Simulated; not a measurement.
## AlN with two functionals, pressure 0.3 GPa

Consider AlN in the rock salt structure (space group Fm-3m, No. 225; a = 4.0706 Å; a model cell, its experimental status unchecked).

(Cell as relaxed with PBE.)

Levels (PAW): PBE (420 eV, no spin-orbit coupling); PBEsol (420 eV, no spin-orbit coupling).

Each level relaxes its own structure.

```json
[
 {"base": "volume per atom", "PBE": "8.43 Å³", "PBEsol": "8.27 Å³"},
 {"base": "lattice parameter a", "PBE": "4.071 Å", "PBEsol": "4.045 Å"},
 {"base": "band gap", "PBE": "4.44 eV", "PBEsol": "4.55 eV"}
]
```

Modification: cell and atoms relaxed at a pressure of 0.3 GPa.

```tsv
quantity	PBE	PBEsol
electron mass	0.58 mₑ along k, 0.33 mₑ across (at X)	0.58 mₑ along k, 0.33 mₑ across (at X)
volume per atom	8.42 Å³	8.27 Å³
smallest direct gap	5.40 eV	5.64 eV
band gap	4.45 eV	4.56 eV
```

PBE's volume per atom lies 0.156 Å³ above PBEsol's (1.9 %); PBE's smallest direct gap lies 0.248 eV below PBEsol's; PBE's band gap lies 0.11 eV below PBEsol's; the two agree on the electron mass. Neither level is exact; PBEsol is the comparison here, not a measurement.

Load acts through the strain it causes; cell and atoms are relaxed under it. Masses are band curvatures over ±0.01 Å⁻¹ around the edge. Along k means along the line from Γ to the band edge. No phonon test of stability was made. The base started in Pnma and relaxed to Fm-3m at this level. This is not the structure that AlN has at room temperature and ambient pressure.
